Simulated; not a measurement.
## Parameter sweep on ZnGeN₂ (Pna2_1, 16 atoms in the cell)

```xyz
16
Lattice="5.4975 0.0000 0.0000 0.0000 6.4881 0.0000 0.0000 0.0000 5.2359" Properties=species:S:1:pos:R:3 pbc="T T T"
Zn     3.2069     5.6799     5.2323
Zn     2.2906     0.8082     2.6143
Zn     5.0394     2.4359     2.6143
Zn     0.4581     4.0522     5.2323
Ge     0.4222     0.8137     0.0014
Ge     5.0753     5.6744     2.6193
Ge     2.3265     4.0577     2.6193
Ge     3.1710     2.4304     0.0014
N      3.2858     5.5773     2.0547
N      2.2117     0.9107     4.6727
N      4.9605     2.3333     4.6727
N      0.5371     4.1548     2.0547
N      3.1123     2.5309     1.8797
N      2.3852     3.9572     4.4976
N      5.1340     5.7749     4.4976
N      0.3636     0.7132     1.8797
```

Base run A: PBE, PAW files run with an electronic-structure code, self-consistent single point.

Its settings: kpoints.mp_grid.grid = 3 3 3; hamiltonian.xc = pbe; hamiltonian.pseudopotentials = {kind: paw} (the program's default PAW files); scf.occupations.method = fixed.

The starting cell comes from a database of computed structures (which also holds hypothetical and non-ambient phases and stackings), without a prior relaxation at this level. Its lattice was rescaled by a random factor within 2.5 % of one. The program's pressure includes its estimate of the finite-basis (Pulay) stress.

Runs:
- B: hamiltonian.pseudopotentials: {kind: paw} (the program's default PAW files) → {kind: paw_fr}; magnetization.noncollinear: default → true; magnetization.spin_orbit: default → true [PBE with spin-orbit coupling]
- C: hamiltonian.pseudopotentials: {kind: paw} (the program's default PAW files) → {kind: paw_fr}; magnetization.noncollinear: default → true; magnetization.spin_orbit: default → false
- D: hamiltonian.xc: pbe → lda; hamiltonian.pseudopotentials: {kind: paw} (the program's default PAW files) → {kind: paw_fr}; magnetization.noncollinear: default → true; magnetization.spin_orbit: default → true [LDA (PW92) with spin-orbit coupling]

```json
[
 {"run": "A", "pressure (GPa)": "0.98", "largest force (eV/Å)": "0.088", "gap on the mesh (eV)": "1.702"},
 {"run": "B", "pressure (GPa)": "0.96", "largest force (eV/Å)": "0.088", "gap on the mesh (eV)": "1.702"},
 {"run": "C", "pressure (GPa)": "0.98", "largest force (eV/Å)": "0.088", "gap on the mesh (eV)": "1.702"},
 {"run": "D", "pressure (GPa)": "-10.24", "largest force (eV/Å)": "0.081", "gap on the mesh (eV)": "1.715"}
]
```

Run D against A: The pressure goes from 0.98 to -10.24 GPa, the largest force goes from 0.088 to 0.081 eV/Å and the gap on the mesh goes from 1.702 to 1.715 eV.

Run B against A: The pressure hardly changes (0.98 to 0.96 GPa), the largest force stays at 0.088 eV/Å and the gap on the mesh stays at 1.702 eV.

Keys are those of the program.
